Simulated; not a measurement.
A periodic model of amorphous Si$_{30}$N$_{41}$Y:

```
CELL_PARAMETERS angstrom
      9.41542     0.00000     0.00000
      0.00000     9.41542     0.00000
      0.00000     0.00000     9.41542
ATOMIC_POSITIONS crystal
  Si 0.97288 0.66630 0.76698
  Si 0.91438 0.43822 0.91872
  Si 0.31712 0.79085 0.73660
  Si 0.88065 0.09075 0.29966
  Si 0.13621 0.34747 0.37429
  Si 0.58855 0.58626 0.20031
  Si 0.54672 0.17784 0.61841
  Si 0.66998 0.39941 0.59055
  Si 0.04632 0.06234 0.49823
  Si 0.41317 0.29785 0.80478
  Si 0.51967 0.65950 0.49130
  Si 0.88040 0.47854 0.33847
  Si 0.39162 0.58440 0.94494
  Si 0.22983 0.08696 0.67652
  Si 0.53594 0.07028 0.21743
  Si 0.00198 0.96225 0.03430
  Si 0.55561 0.83449 0.98539
  Si 0.46309 0.34942 0.33693
  Si 0.32425 0.03225 0.96390
  Si 0.80340 0.74441 0.03360
  Si 0.90509 0.19089 0.97367
  Si 0.77979 0.70057 0.53680
  Si 0.64743 0.36292 0.08988
  Si 0.62594 0.95947 0.44680
  Si 0.18197 0.76952 0.12694
  Si 0.30606 0.87627 0.42752
  Si 0.99395 0.79126 0.33027
  Si 0.18274 0.50618 0.70256
  Si 0.99306 0.33701 0.60684
  Si 0.79059 0.93918 0.76317
  N  0.29268 0.96174 0.79371
  N  0.03772 0.44468 0.25896
  N  0.73729 0.47622 0.21637
  N  0.90347 0.65158 0.40895
  N  0.14947 0.41807 0.54648
  N  0.92317 0.09515 0.12643
  N  0.18225 0.93984 0.04793
  N  0.15663 0.68700 0.73932
  N  0.84096 0.38279 0.51436
  N  0.86801 0.78908 0.67501
  N  0.29365 0.30352 0.30702
  N  0.36923 0.19700 0.65689
  N  0.18157 0.79328 0.31053
  N  0.32854 0.46559 0.81015
  N  0.33619 0.21045 0.94460
  N  0.20277 0.98309 0.52799
  N  0.93675 0.94661 0.40604
  N  0.77206 0.31936 0.96489
  N  0.96239 0.79987 0.13296
  N  0.01292 0.19842 0.38480
  N  0.37731 0.75737 0.55900
  N  0.51854 0.49492 0.04694
  N  0.64265 0.74131 0.12465
  N  0.05487 0.16360 0.65573
  N  0.64844 0.78423 0.44507
  N  0.92228 0.02838 0.87170
  N  0.66235 0.02421 0.62581
  N  0.48073 0.54992 0.34429
  N  0.98782 0.47417 0.74433
  N  0.25499 0.62455 0.05907
  N  0.59612 0.30872 0.74117
  N  0.56644 0.29598 0.47637
  N  0.45339 0.98023 0.36595
  N  0.03667 0.31312 0.95775
  N  0.88742 0.61978 0.92960
  N  0.70079 0.05297 0.30698
  N  0.53988 0.25221 0.18713
  N  0.64843 0.57825 0.59783
  N  0.71747 0.86037 0.91057
  N  0.47586 0.97918 0.06106
  N  0.44546 0.73948 0.86615
  Y  0.21802 0.37877 0.08778
```

Methods: PBE, scalar-relativistic without spin-orbit coupling; r2SCAN, scalar-relativistic without spin-orbit coupling; HSE06, scalar-relativistic without spin-orbit coupling. Neutral PBE cell: relaxed on the zone centre alone, with the pressure then taken on a 2×2×2 Γ-centred mesh; Fermi-Dirac width 0.02 eV; no spin polarisation. Exact exchange is cut at the faces of this 9 Å cell, which leaves hybrid gaps a finite-size error.

A CHGNet melt-quench gave the starting glass, which DFT then relaxed. N atoms were pushed apart during the dynamics, to hinder bonds among them. The hot cell started wider than the set density and was brought back towards it in steps. It is the lowest in DFT energy of 2 quenches. It is a model cell: composition and starting density were chosen by hand, and all elements were melted together. No dispersion term was used. The quench was far faster than any real one, so the model tends to hold more defects than a real film. A cell of this size samples the disorder only roughly. The volume was free in the relaxation, at fixed shape. Cycles of charging lowered its energy after that relaxation.

Q: Give the pressure and the spacing of the highest filled and lowest empty levels.

A: 
```json
{
 "Pressure on a 2×2×2 Γ-centred mesh": "0.93 GPa",
 "Largest force and stress component on that mesh (the relaxation ran on the zone centre alone)": "0.09 eV/Å and 3.7 GPa",
 "Level gap on a 2×2×2 Γ-centred mesh (PBE)": "2.08 eV",
 "Level gap at the zone centre (PBE)": "2.21 eV",
 "Level gap at the zone centre (r2SCAN)": "2.62 eV",
 "Level gap at the zone centre (HSE06)": "3.55 eV",
 "Distance between the nearest levels spread over more than a fifth of the atoms or a third of the atoms of their main element (six at least) (PBE, zone centre)": "2.62 eV"
}
```

Q: At PBE and the zone centre, how localised are the states just below and above the Fermi level (participation number: the atoms over which a state spreads)?

A: The highest filled state is spread over 11.5 atoms' worth, largest on N64, with weights by element (charge in smoothed Voronoi cells) N 0.89, Si 0.11, Y 0.00. The lowest empty state is spread over 28.1 atoms' worth, largest on Si30, with weights by element (charge in smoothed Voronoi cells) Si 0.50, N 0.50, Y 0.00.

At PBE the levels at the filled edge of the gap are localised (band-tail or defect states), and the nearest spread-out levels lie 2.6 eV apart at the zone centre.

Cut-offs for bonds: Si-Si 2.60 Å, Si-N 2.18 Å, Si-Y 3.09 Å, N-N 1.70 Å, N-Y 2.87 Å, Y-Y 3.74 Å. Two cations that share two anions don't count as bonded, nor two that share one unless they lie closer than Si-Si 2.38 Å, Si-Y 3.01 Å, Y-Y 3.64 Å.

Added carriers, by the program with PBE, scalar-relativistic without spin-orbit coupling on the zone centre alone. Charged cells keep the cell fixed and stand in a uniform background, with no image correction, at a width of 0.01 eV; where the count is odd the moment is locked at 1 μB, unless the neutral cell bore moments. Each starts from the undistorted neutral geometry alone. PBE's self-interaction favours spread-out carriers, so it can miss traps that a hybrid finds.

Q: What happens at PBE when the cell takes an extra electron and the atoms relax?

A: Relaxation lowers the charged cell by 0.69 eV. The largest moves are Si16 0.33 Å, N56 0.27 Å, N36 0.26 Å, N49 0.25 Å. The level that holds the added charge spreads over 10.2 atoms' worth, most on Si16 (weight 0.23): a partly localised carrier. No bond crosses its cut-off with a change of over 0.15 Å (metal-metal contacts aside). Made neutral again at that geometry, the cell lies +1.20 eV from the neutral start (a closed shell was imposed there, with levels 0.22 eV apart, so this is an upper bound).

Q: What happens at PBE when the cell takes a hole and the atoms relax?

A: Relaxation lowers the charged cell by 0.10 eV. The largest moves are N64 0.14 Å, N48 0.06 Å, Y72 0.06 Å, Si21 0.04 Å. The level that was emptied spreads over 11.5 atoms' worth, most on N64 (weight 0.19): a partly localised carrier. No bond crosses its cut-off with a change of over 0.15 Å (metal-metal contacts aside). Made neutral again at that geometry, the cell lies +0.16 eV from the neutral start.
